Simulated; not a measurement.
Start of a relaxation of (CdSe)2/(MgSe)6 wurtzite (10-10) superlattice on MgSe (MgSe held in this type, which need not be the stable form):

```yaml
crystal:
  lattice:
    - [4.25753, 0.00000, 0.00000]
    - [0.00000, 6.86427, 0.00000]
    - [0.00000, 0.00000, 29.96310]
  atoms:
    - { symbol: Cd, position: [0.00000, 0.00000, 0.00000] }
    - { symbol: Se, position: [0.00000, 0.37600, 0.00000] }
    - { symbol: Cd, position: [0.50000, 0.50000, 0.04362] }
    - { symbol: Se, position: [0.50000, 0.87600, 0.04362] }
    - { symbol: Cd, position: [0.50000, 0.00000, 0.13085] }
    - { symbol: Se, position: [0.50000, 0.37600, 0.13085] }
    - { symbol: Cd, position: [0.00000, 0.50000, 0.17447] }
    - { symbol: Se, position: [0.00000, 0.87600, 0.17447] }
    - { symbol: Mg, position: [0.00000, 0.00000, 0.25911] }
    - { symbol: Se, position: [0.00000, 0.37600, 0.25911] }
    - { symbol: Mg, position: [0.50000, 0.50000, 0.30012] }
    - { symbol: Se, position: [0.50000, 0.87600, 0.30012] }
    - { symbol: Mg, position: [0.50000, 0.00000, 0.38215] }
    - { symbol: Se, position: [0.50000, 0.37600, 0.38215] }
    - { symbol: Mg, position: [0.00000, 0.50000, 0.42317] }
    - { symbol: Se, position: [0.00000, 0.87600, 0.42317] }
    - { symbol: Mg, position: [0.00000, 0.00000, 0.50520] }
    - { symbol: Se, position: [0.00000, 0.37600, 0.50520] }
    - { symbol: Mg, position: [0.50000, 0.50000, 0.54622] }
    - { symbol: Se, position: [0.50000, 0.87600, 0.54622] }
    - { symbol: Mg, position: [0.50000, 0.00000, 0.62825] }
    - { symbol: Se, position: [0.50000, 0.37600, 0.62825] }
    - { symbol: Mg, position: [0.00000, 0.50000, 0.66927] }
    - { symbol: Se, position: [0.00000, 0.87600, 0.66927] }
    - { symbol: Mg, position: [0.00000, 0.00000, 0.75130] }
    - { symbol: Se, position: [0.00000, 0.37600, 0.75130] }
    - { symbol: Mg, position: [0.50000, 0.50000, 0.79232] }
    - { symbol: Se, position: [0.50000, 0.87600, 0.79232] }
    - { symbol: Mg, position: [0.50000, 0.00000, 0.87435] }
    - { symbol: Se, position: [0.50000, 0.37600, 0.87435] }
    - { symbol: Mg, position: [0.00000, 0.50000, 0.91537] }
    - { symbol: Se, position: [0.00000, 0.87600, 0.91537] }
```

Computed with PBE (plane waves to 420 eV, PAW). No spin–orbit coupling. Its k-point mesh 6×4×1, Fermi–Dirac width 0.01 eV.

Held fixed: cell quantities a, b, angles; free forces relaxed under 0.02 eV/Å.

Question: What does it relax into, and how much energy is released?

Answer: The energy falls by 0.123 eV, and the end has space group Pmc2_1, which the start had and the run cannot lower.

```yaml
crystal:
  lattice:
    - [4.25753, 0.00000, 0.00000]
    - [0.00000, 6.86427, 0.00000]
    - [0.00000, 0.00000, 29.97370]
  atoms:
    - { symbol: Cd, position: [0.00000, 0.99738, 0.99955] }
    - { symbol: Se, position: [0.00000, 0.38434, 0.99727] }
    - { symbol: Cd, position: [0.50000, 0.49769, 0.04347] }
    - { symbol: Se, position: [0.50000, 0.88408, 0.04585] }
    - { symbol: Cd, position: [0.50000, 0.99769, 0.13100] }
    - { symbol: Se, position: [0.50000, 0.38408, 0.12862] }
    - { symbol: Cd, position: [0.00000, 0.49738, 0.17493] }
    - { symbol: Se, position: [0.00000, 0.88434, 0.17720] }
    - { symbol: Mg, position: [0.00000, 0.99844, 0.25949] }
    - { symbol: Se, position: [0.00000, 0.37558, 0.25981] }
    - { symbol: Mg, position: [0.50000, 0.49844, 0.30022] }
    - { symbol: Se, position: [0.50000, 0.87659, 0.30024] }
    - { symbol: Mg, position: [0.50000, 0.99752, 0.38225] }
    - { symbol: Se, position: [0.50000, 0.37643, 0.38222] }
    - { symbol: Mg, position: [0.00000, 0.49745, 0.42324] }
    - { symbol: Se, position: [0.00000, 0.87644, 0.42324] }
    - { symbol: Mg, position: [0.00000, 0.99743, 0.50525] }
    - { symbol: Se, position: [0.00000, 0.37637, 0.50524] }
    - { symbol: Mg, position: [0.50000, 0.49743, 0.54623] }
    - { symbol: Se, position: [0.50000, 0.87638, 0.54624] }
    - { symbol: Mg, position: [0.50000, 0.99743, 0.62824] }
    - { symbol: Se, position: [0.50000, 0.37638, 0.62823] }
    - { symbol: Mg, position: [0.00000, 0.49743, 0.66922] }
    - { symbol: Se, position: [0.00000, 0.87637, 0.66923] }
    - { symbol: Mg, position: [0.00000, 0.99745, 0.75123] }
    - { symbol: Se, position: [0.00000, 0.37644, 0.75123] }
    - { symbol: Mg, position: [0.50000, 0.49752, 0.79222] }
    - { symbol: Se, position: [0.50000, 0.87643, 0.79225] }
    - { symbol: Mg, position: [0.50000, 0.99844, 0.87425] }
    - { symbol: Se, position: [0.50000, 0.37659, 0.87423] }
    - { symbol: Mg, position: [0.00000, 0.49844, 0.91498] }
    - { symbol: Se, position: [0.00000, 0.87558, 0.91467] }
```
